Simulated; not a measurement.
Take HfSiO₄ (space group I4_1/amd, No. 141) as the base.

```
CELL_PARAMETERS angstrom
     -3.32322     3.32322     3.00729
      3.32322    -3.32322     3.00729
      3.32322     3.32322    -3.00729
ATOMIC_POSITIONS crystal
  O  0.13473 0.31891 0.81582
  O  0.61527 0.93109 0.68418
  O  0.24691 0.93109 0.31582
  O  0.50309 0.31891 0.18418
  O  0.68109 0.86527 0.18418
  O  0.06891 0.75309 0.68418
  O  0.06891 0.38473 0.31582
  O  0.68109 0.49691 0.81582
  Si 0.50000 0.50000 0.00000
  Si 0.25000 0.75000 0.50000
  Hf 0.75000 0.25000 0.50000
  Hf 0.00000 0.00000 0.00000
```

Computed with Kohn–Sham DFT with the PBE functional, run with PAW and 420 eV plane waves, no spin-orbit coupling, earlier PAW set.

For the base:

| Item | Value |
|---|---|
| Lattice parameter a | 6.646 Å |
| c/a ratio | 0.905 |

The change: every Si is replaced by C, then cell and atoms are relaxed.

Tabulated Pauling electronegativity and covalent radius: Si 1.90, 1.11 Å; C 2.55, 0.76 Å.

Problem. Predict the new lattice parameter a and c/a ratio.

Solution. The lattice parameter a shrinks by 0.191 Å, from 6.646 Å to 6.455 Å; the c/a ratio shrinks by 0.058 (0.905 → 0.847).

Whether these cells are dynamically stable was not tested. As relaxed here, HfCO4 is a hypothetical phase, not in the database extracts checked.
